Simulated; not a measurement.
# (AlN)2/(GaN)4 wurtzite (0001) superlattice on GaN

A (0001) superlattice of 2 layers of AlN and 4 of GaN (both in the wurtzite type), in-plane lattice that of GaN; the cell holds Al2N6Ga4.

Calculation: PBE (plane waves to 420 eV, PAW). No spin–orbit coupling; PBE gaps are too small against experiment. Its k-point mesh 9×9×2, Fermi–Dirac width 0.01 eV.

- period: 15.45 Å
- in-plane lattice vector: 3.218 Å
- strain of bulk AlN held on this lattice, in plane and along the normal: +2.81 %, then -1.69 %
- PBE gap of the superlattice over the mesh and listed points off it: 2.14 eV

```yaml
crystal:
  lattice:
    - [3.21814, 0.00000, 0.00000]
    - [-1.60907, 2.78699, 0.00000]
    - [0.00000, 0.00000, 15.44927]
  atoms:
    - { symbol: Al, position: [0.33333, 0.66667, 0.99698] }
    - { symbol: N, position: [0.33333, 0.66667, 0.12050] }
    - { symbol: Al, position: [0.66667, 0.33333, 0.15748] }
    - { symbol: N, position: [0.66667, 0.33333, 0.28109] }
    - { symbol: Ga, position: [0.33333, 0.66667, 0.32311] }
    - { symbol: N, position: [0.33333, 0.66667, 0.45133] }
    - { symbol: Ga, position: [0.66667, 0.33333, 0.49261] }
    - { symbol: N, position: [0.66667, 0.33333, 0.62092] }
    - { symbol: Ga, position: [0.33333, 0.66667, 0.66221] }
    - { symbol: N, position: [0.33333, 0.66667, 0.79051] }
    - { symbol: Ga, position: [0.66667, 0.33333, 0.83199] }
    - { symbol: N, position: [0.66667, 0.33333, 0.96056] }
```
